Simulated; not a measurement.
One hole is added to a 64-atom supercell of MgO (Fm-3m) at the PBE lattice constants (nearest periodic image 8.5 Å away), Γ point only, in the program (plane waves, PAW). It is computed spread over the relaxed neutral cell, and relaxed from a start on O (neighbours pushed out by 0.15 Å). No finite-size correction and no spin-orbit coupling are applied, the total moment is held at 1 μB, one start was tried, and the states were not tested for lower ones. Under PBE, r2SCAN the spread carrier fills degenerate band-edge levels in part. The HSE06 run is left out, since the program doubted its electronic state.

```
functional  E(relaxed) − E(spread) (eV)  largest site moment (μB)  sites sharing the spin  largest ionic move (Å)
----------  ---------------------------  ------------------------  ----------------------  ----------------------
PBE                                0.00                  0.03 (O)                    32.4                    0.00
r2SCAN                             0.00                  0.03 (O)                    32.9                    0.00
```

Q: Which functionals keep a small polaron, and what does the comparison show?

A: PBE: the carrier spreads out and no small polaron survives. r2SCAN: the carrier spreads out and no small polaron survives.

Processor time of the three steps on one machine, over the cheapest level (rough): PBE 1.0, r2SCAN 3.

The program is a code for electronic structure.
